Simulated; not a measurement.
# GaN: response to strain

Start from GaN in the zinc blende structure (space group F-43m, No. 216).

```yaml
crystal:
  lattice:
    - [0.00000, 2.27440, 2.27440]
    - [2.27440, 0.00000, 2.27440]
    - [2.27440, 2.27440, 0.00000]
  atoms:
    - { symbol: N, position: [0.75000, 0.75000, 0.75000] }
    - { symbol: Ga, position: [0.00000, 0.00000, 0.00000] }
```

Cartesian axes are those of the cell as printed.

Strains are applied to the cell and any free atomic positions relax; under biaxial strain the out-of-plane vector relaxes too; under stress the whole cell relaxes.

Calculations: DFT with PBE, PAW potentials and a 420 eV plane-wave cutoff, no spin-orbit coupling, earlier PAW set.

Notes on the quantities. pressure: mean of the normal stresses, compression positive.

| case | volume per atom | pressure | band gap |
|---|---|---|---|
| base | 11.77 Å³ | 0.01 GPa | 1.54 eV |
| biaxial strain −0.44 %, plane normal [110], relaxed out of plane | 11.69 Å³ | 1.13 GPa | 1.57 eV |
| biaxial strain −1.01 %, plane normal [111], relaxed out of plane | ? | ? | ? |
| isotropic strain −2.90 % | 10.77 Å³ | 18.42 GPa | 2.11 eV |
| isotropic strain −2.10 % | 11.04 Å³ | 12.59 GPa | 1.95 eV |
| uniaxial strain ε_xx = −5.93 % | 11.07 Å³ | 11.71 GPa | 1.75 eV |
| uniaxial strain ε_yy = −4.17 % | 11.27 Å³ | 7.91 GPa | 1.69 eV |
| uniaxial strain ε_yy = −2.52 % | 11.47 Å³ | 4.60 GPa | 1.63 eV |
| uniaxial strain ε_zz = −1.02 % | 11.65 Å³ | 1.80 GPa | 1.58 eV |
| uniaxial stress, 0.5 GPa tension along x | 11.78 Å³ | – | 1.53 eV |

Question: Some entries are withheld; estimate them.

Answer: 
- biaxial strain −1.01 %, plane normal [111], relaxed out of plane, volume per atom: 11.58 Å³
- biaxial strain −1.01 %, plane normal [111], relaxed out of plane, pressure: 2.87 GPa
- biaxial strain −1.01 %, plane normal [111], relaxed out of plane, band gap: 1.61 eV

Stability under load was not tested beyond the relaxation. This is not the structure that GaN has at room temperature and ambient pressure.
